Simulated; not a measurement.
This concerns the energy of one form of Pd over another. The value is E(A) − E(B), in meV per atom.

A: Pd (diamond, Fd-3m), 2 atoms in the cell; this is a structure built by hand that this text hasn't matched to a measured one, k-point mesh 18×18×18 on the run's own vectors.
```yaml
crystal:
  lattice:
    - [0.00000, 2.90628, 2.90628]
    - [2.90628, 0.00000, 2.90628]
    - [2.90628, 2.90628, 0.00000]
  atoms:
    - { symbol: Pd, position: [0.00000, 0.00000, 0.00000] }
    - { symbol: Pd, position: [0.25000, 0.25000, 0.25000] }
```

B: Pd (fcc, Fm-3m), 1 atom in the cell, k-point mesh 26×26×26 on the run's own vectors.
```
Pd
1.0
    0.00000     1.97280     1.97280
    1.97280     0.00000     1.97280
    1.97280     1.97280     0.00000
Pd
1
Cartesian
  0.00000   0.00000   0.00000
```

All numbers come from an electronic-structure code, plane waves with PAW, the program's default PAW set, cutoff 420 eV, 500 eV for r2SCAN. The structures are at rest with PBE; other levels are single points on them. Neutral cells; Fermi-Dirac smearing of at most 0.10 eV in the solids, energies taken to zero width. The lattices are those relaxed with PBE, so at other levels the solids can be strained, which adds to the spread. A dispersion term (D3(BJ), or D4 for r2SCAN) was computed beside these levels and is taken off wherever the name lacks it. Static lattices, no vibrational contributions. No phonons were computed, so the higher form may be unstable once its symmetry is let go.

What is the computed value (PBE)?

1141 meV/atom for A less B, so Pd (fcc, Fm-3m) (B) lies lower.

List the value at the remaining levels and say how far they part.


| Method | value (meV/atom) | less PBE |
|---|---|---|
| r2SCAN | 1211 | 70 |

The levels shown span 70 meV/atom, from PBE (1141) to r2SCAN (1211).
